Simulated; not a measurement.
Surface: alpha-Al2O3(0001), fully hydroxylated, (sqrt3 x sqrt3)R30 cell, 3 oxygen layers, lowest OH layer fixed; cell 8.3 x 8.3 Å at 120°; about 4 Å thick over the host's atoms, 18 atoms held. Level of theory: PBE-D3(BJ) (plane waves to 420 eV, PAW). Sampling: 1x1x1 k points. The slab states were run without spin polarisation. No Hubbard U. Slab thickness, cell and mesh are as stated and are not converged limits. Energies are static: no zero-point or thermal part. Each state was relaxed from one prepared geometry.

One H2O a cell is brought to the surface left by an earlier step (the surface fragment of TiCl4 exchanges a second ligand with a neighbouring O-H group), after HCl has left. Relaxed result near the molecule:

```
atom     x (Å)  y (Å)  z (Å)
------  ------  -----  -----
O(1)    -1.865  2.787  6.288
O(3)    -3.922  4.238  6.344
O(5)    -1.582  0.052  6.151
O(6)    -1.617  5.412  6.132
O(7)    -4.038  1.424  6.219
O(8)    -6.434  2.802  6.123
Al(9)   -2.416  1.386  5.251
Al(13)  -2.379  4.149  4.942
H(52)   -5.928  0.201  7.049
H(53)   -1.379  0.282  7.073
H(54)   -1.629  5.173  7.078
H(55)   -4.762  2.050  5.960
H(56)   -6.386  2.938  7.086
Ti(a0)  -3.257  3.056  7.471
Cl(a3)  -5.093  2.429  8.875
Cl(a4)  -2.161  4.354  9.040
O(d0)   -2.266  1.269  8.667
H(d1)   -1.747  1.734  9.349
H(d2)   -3.041  0.900  9.133
```

**Question.** What is the adsorption energy against the free H2O and the slab before, and how much of it is dispersion?

**Answer.** -0.86 eV (negative: bound); the D3 term gives -0.19 eV of it. Bonds to the surface: Ti(a0)-O(d0) 2.37 Å.
